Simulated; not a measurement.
A computed series for Ca: response to strain

Start from Ca in the fcc (Cu type) structure (space group Fm-3m, No. 225; a = 5.456 Å; relaxed with 0.1 eV smearing). Axes: x, y, z lie along the cube axes.

Strains are applied to the cell and any free atomic positions relax.

Level of theory: Kohn–Sham DFT with the PBEsol functional, run with PAW and 420 eV plane waves, no spin-orbit coupling.

Notes on the quantities. pressure: mean of the normal stresses, compression positive; energy relative to the base: free energy F.

| variant | pressure | energy relative to the base | volume per atom |
|---|---|---|---|
| base | 0.0 GPa | 0 meV/atom | 40.60 Å³ |
| uniaxial strain ε_zz = −3.00 % | 0.6 GPa | +2.7 meV/atom | 39.38 Å³ |
| uniaxial strain ε_zz = −2.50 % | 0.5 GPa | +1.9 meV/atom | 39.58 Å³ |
| uniaxial strain ε_zz = −2.00 % | 0.4 GPa | +1.2 meV/atom | 39.79 Å³ |
| uniaxial strain ε_zz = −0.50 % | 0.1 GPa | +0.1 meV/atom | 40.40 Å³ |
| uniaxial strain ε_zz = +0.50 % | -0.1 GPa | +0.1 meV/atom | 40.80 Å³ |
| uniaxial strain ε_zz = +1.50 % | -0.3 GPa | +0.6 meV/atom | 41.21 Å³ |
| uniaxial strain ε_zz = +2.00 % | -0.3 GPa | +1.1 meV/atom | 41.41 Å³ |
| uniaxial strain ε_zz = +2.50 % | (withheld) | (withheld) | 41.61 Å³ |
| uniaxial strain ε_zz = +3.00 % | -0.5 GPa | +2.5 meV/atom | 41.82 Å³ |

What belongs in the blanks?


- uniaxial strain ε_zz = +2.50 %, pressure: -0.4 GPa
- uniaxial strain ε_zz = +2.50 %, energy relative to the base: +1.8 meV/atom

No phonon test of stability was made.
